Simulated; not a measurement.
## A computed series for hypothetical P4_2/mnm WTe2: element substitutions

The reference is WTe2 (space group P4_2/mnm, No. 136; a = 6.596 Å, c = 3.577 Å; a hypothetical phase, not in the database extracts checked).

Each row replaces one element on all its sites; cell and atoms are relaxed.

All numbers come from PBEsol, no spin-orbit coupling.

| case | c/a ratio | shortest interatomic distance |
|---|---|---|
| base | 0.542 | 5.024 bohr |
| W → Os | (withheld) | (withheld) |
| Te → S | 0.544 | 4.448 bohr |
| Te → Sb | 0.512 | (withheld) |

Task: Some entries are withheld; estimate them.

Result: 
- W → Os, c/a ratio: 0.687
- W → Os, shortest interatomic distance: 4.934 bohr
- Te → Sb, shortest interatomic distance: 5.031 bohr

No phonon test of stability was made. As relaxed here, OsTe2, WS2 and WSb2 are hypothetical phases, not in the database extracts checked. All final runs are without spin polarisation. OsTe2 changed shape or symmetry markedly on relaxing and may have left the parent's structure type. WTe2 and WS2 have a high density of states at the Fermi level and may be magnetic at this level.
